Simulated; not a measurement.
The parent structure is SnS$_{2}$ in the CdI2 type structure (space group P-3m1, No. 164; a = 3.669 Å, c = 5.806 Å; layered, stacked along the Cartesian z axis).

(Cell as relaxed with PBE-D3(BJ).)

Levels (PAW): PBE-D3(BJ) (420 eV, no SOC); r2SCAN+rVV10 (500 eV, spin-orbit coupling left out).

Each level relaxes its own structure.

```json
[
 {"base": "volume per atom", "PBE-D3(BJ)": "22.57 Å³", "r2SCAN+rVV10": "23.07 Å³"},
 {"base": "lattice parameter a", "PBE-D3(BJ)": "3.669 Å", "r2SCAN+rVV10": "3.661 Å"},
 {"base": "band gap", "PBE-D3(BJ)": "1.27 eV", "r2SCAN+rVV10": "1.76 eV"}
]
```

The change: every lattice vector is shortened by 1.71 %; the atoms relax in the strained cell.

```csv
quantity,PBE-D3(BJ),r2SCAN+rVV10
shift of the gap caused by the change,-0.04 eV,+0.02 eV
energy relative to the base (free energy F),+8.8 meV/atom,+9.3 meV/atom
smallest direct gap,1.94 eV,2.28 eV
band gap,1.23 eV,1.77 eV
"pressure (mean of the normal stresses, compression positive)",26.0 kbar,27.0 kbar
```

PBE-D3(BJ)'s shift of the gap caused by the change lies 0.06 eV below r2SCAN+rVV10's; PBE-D3(BJ)'s energy relative to the base lies 0.5 meV/atom below r2SCAN+rVV10's; PBE-D3(BJ)'s smallest direct gap lies 0.34 eV below r2SCAN+rVV10's; PBE-D3(BJ)'s band gap lies 0.54 eV below r2SCAN+rVV10's; PBE-D3(BJ)'s pressure lies 1.0 kbar below r2SCAN+rVV10's. Neither level is exact; r2SCAN+rVV10 is the comparison here, not a measurement.

Whether these cells are dynamically stable was not tested.
